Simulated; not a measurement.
Li2O, pressure series

The parent structure is Li2O in the anti-fluorite structure (space group Fm-3m, No. 225; a = 4.626 Å).

Cell and atoms are relaxed at each pressure.

Calculations: PBE, scalar-relativistic without spin-orbit coupling.

| case | electron mass | smallest direct gap | volume per atom |
|---|---|---|---|
| base | 0.85 mₑ along k, 0.44 mₑ across (at X) | 5.23 eV | 8.25 Å³ |
| pressure −2 GPa | 0.87 mₑ along k, 0.44 mₑ across (at X) | 5.04 eV | 8.47 Å³ |
| pressure −1 GPa | 0.86 mₑ along k, 0.44 mₑ across (at X) | 5.14 eV | 8.36 Å³ |
| pressure 1.8 GPa | 0.84 mₑ along k, 0.43 mₑ across (at X) | 5.39 eV | 8.07 Å³ |
| pressure 4.2 GPa | 0.82 mₑ along k, 0.43 mₑ across (at X) | 5.59 eV | 7.86 Å³ |
| pressure 9 GPa | 0.79 mₑ along k, 0.42 mₑ across (at X) | 5.96 eV | 7.51 Å³ |
| pressure 18 GPa | 0.75 mₑ along k, 0.42 mₑ across (at X) | 6.54 eV | 7.00 Å³ |
| pressure 30 GPa | 0.71 mₑ along k, 0.41 mₑ across (at X) | 7.19 eV | … |
| pressure 45 GPa | 0.69 mₑ along k, 0.40 mₑ across (at X) | 7.35 eV | 6.05 Å³ |
| pressure 60 GPa | 0.67 mₑ along k, 0.39 mₑ across (at X) | 7.46 eV | … |

Task: Fill in the withheld entries from the trend.

Result: 
- pressure 30 GPa, volume per atom: 6.50 Å³
- pressure 60 GPa, volume per atom: 5.70 Å³

Load acts through the strain it causes; cell and atoms are relaxed under it. Effective masses come from finite differences of ±0.01 Å⁻¹. Along k means along the line from Γ to the band edge. No phonon test of stability was made. Competing high-pressure phases were not computed.
